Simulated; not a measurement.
The parent structure is BeTe in the zinc blende structure (space group F-43m, No. 216; a = 5.664 Å). Axes: x, y, z lie along the cube axes.

Structures relaxed with PBE, spin-orbit coupling left out.

Base:

Simulated powder pattern, Cu Kα, λ = 1.54184 Å (kinematic, ideal powder, no thermal factors, no anomalous dispersion; the 14 strongest lines at most, above 2 %, up to 2θ = 90°):

```json
[
 {"2θ (°)": "27.27", "I/Imax (%)": "100", "hkl": "(111)"},
 {"2θ (°)": "31.60", "I/Imax (%)": "46", "hkl": "(200)"},
 {"2θ (°)": "45.29", "I/Imax (%)": "41", "hkl": "(220)"},
 {"2θ (°)": "53.67", "I/Imax (%)": "45", "hkl": "(311)"},
 {"2θ (°)": "56.27", "I/Imax (%)": "12", "hkl": "(222)"},
 {"2θ (°)": "65.98", "I/Imax (%)": "6.5", "hkl": "(400)"},
 {"2θ (°)": "72.79", "I/Imax (%)": "18", "hkl": "(331)"},
 {"2θ (°)": "75.00", "I/Imax (%)": "15", "hkl": "(420)"},
 {"2θ (°)": "83.65", "I/Imax (%)": "14", "hkl": "(422)"}
]
```

Now apply this change: tensile biaxial strain of 2.50 % in the plane normal to [001], as in epitaxy on a mismatched substrate; the out-of-plane cell vector and the atoms relax.

After the change:

Simulated powder pattern, Cu Kα, λ = 1.54184 Å (kinematic, ideal powder, no thermal factors, no anomalous dispersion; the 14 strongest lines at most, above 2 %, up to 2θ = 90°):

```tsv
2θ (°)	I/Imax (%)	hkl
27.01	100	(111)
30.81	32	(200)
32.23	14	(020)
44.12	14	(202)
45.18	27	(220)
52.50	31	(311)
54.35	14	(131)
55.68	12	(222)
70.94	6.3	(313)
72.51	12	(331)
72.87	5.3	(402)
73.65	5.1	(420)
81.92	9.4	(422)
87.45	7.4	(511)
```

The indices refer to the base's conventional cell; one index is shown for lines that coincide. The space group is now I-4m2 (No. 119).

Stability against distortions was not tested.
